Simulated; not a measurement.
Levels about the gap of amorphous Al₂₈O₄₃Zn (72 atoms in a cell of 789 Å³, 3.17 g/cm³; zone centre alone, so wide bands show as single levels with stretches between that a denser mesh fills), at the geometry that PBE relaxed, where it gives 1.0 GPa on a denser mesh. The participation number counts the atoms over which a state spreads; weights are charges in smoothed Voronoi cells. The levels come from a single point, so bond lengths are those of that geometry. Method of the levels: PBE, scalar-relativistic without spin-orbit coupling. Sampling: the zone centre alone; Fermi-Dirac width 0.02 eV; no spin polarisation. At PBE the levels at the filled edge of the gap are localised (band-tail or defect states), and the nearest spread-out levels lie 3.5 eV apart at the zone centre.

The cell was made by melting and quenching with the CHGNet potential and then relaxed with DFT. O atoms were pushed apart under 1.9 Å during the dynamics, to hinder bonds among them. The hot cell started wider than the set density and was brought back towards it in steps. It is the lowest in DFT energy of 2 quenches. It is a model cell: composition and starting density were chosen by hand, and all elements were melted together. No dispersion term was used. Its density started from a set value of 3.17 and ended at 3.17 g/cm³. Cooling (nominally 340 K/ps over its main leg) ran many orders faster than in experiment, which tends to leave more defects and strain. One small periodic cell is one sample of the glass; other quenches scatter about these values. The volume was held where the preparation left it and the shape relaxed, at a PBE pressure of 1.0 GPa. Stress components on the final sampling reach 1.1 GPa.

| E - E(highest filled), eV | filling | participation number | largest on | weight O | weight Al | weight Zn |
|---|---|---|---|---|---|---|
| -0.73 | filled | 12.9 | O, 3 neighbours | 0.92 | 0.05 | 0.04 |
| -0.69 | filled | 13.8 | O, 3 neighbours | 0.90 | 0.04 | 0.05 |
| -0.57 | filled | 14.0 | O, 3 neighbours | 0.92 | 0.05 | 0.03 |
| -0.55 | filled | 16.9 | O, 3 neighbours | 0.94 | 0.05 | 0.01 |
| -0.31 | filled | 4.7 | O, 3 neighbours | 0.96 | 0.04 | 0.00 |
| -0.09 | filled | 2.0 | O, 2 neighbours | 0.94 | 0.06 | 0.00 |
| 0.00 | filled | 2.2 | O, 2 neighbours | 0.94 | 0.06 | 0.00 |
| 2.95 | empty | 40.7 | Zn, 4 neighbours | 0.56 | 0.37 | 0.07 |
| 4.24 | empty | 16.1 | Zn, 4 neighbours | 0.51 | 0.34 | 0.15 |
| 5.07 | empty | 14.9 | Al, 4 neighbours | 0.57 | 0.43 | 0.00 |
| 5.62 | empty | 30.4 | Al, 5 neighbours | 0.59 | 0.40 | 0.01 |
| 5.70 | empty | 42.4 | Al, 4 neighbours | 0.61 | 0.36 | 0.03 |
| 5.83 | empty | 39.8 | Al, 5 neighbours | 0.62 | 0.38 | 0.00 |

Most localised among these is the filled level at -0.09 eV, on a O atom, which has 2 neighbours (Al 1.71 Å, Al 1.76 Å).
